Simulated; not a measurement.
Surface energy of the (21-30) surface of hcp Os in its 1x1 cell, outermost plane spacing 0.30 Å in the ideal cut, worked from total energies, which count from the potentials' own zero.

Calculation: PBEsol, at the PBE geometry (plane waves to 420 eV, PAW).

Set-up: 24 atoms, 10.2 Å thick at the start (thin: gaps and levels are the slab's own); mesh 9x5x1; 0.1 eV smearing; dipole correction on; single point; on the structure that PBE left under its start's symmetry; no spin, no spin-orbit, no U.

```csv
quantity,value
"slab, Os24",-270007.5267 eV
"bulk cell, Os2, on the slab's in-plane mesh",-22502.0930 eV
area of one face,31.673 Å²
```

Problem. What surface energy follows, as the mean over the slab's two faces?

Solution. the slab holds N = 12 bulk cells, so E(slab) − N·E(bulk) = 17.590 eV. Divided by 2A = 63.35 Å² this is 277.7 meV/Å², and with 1 eV/Å² = 16.02 J/m², γ = 4.45 J/m².
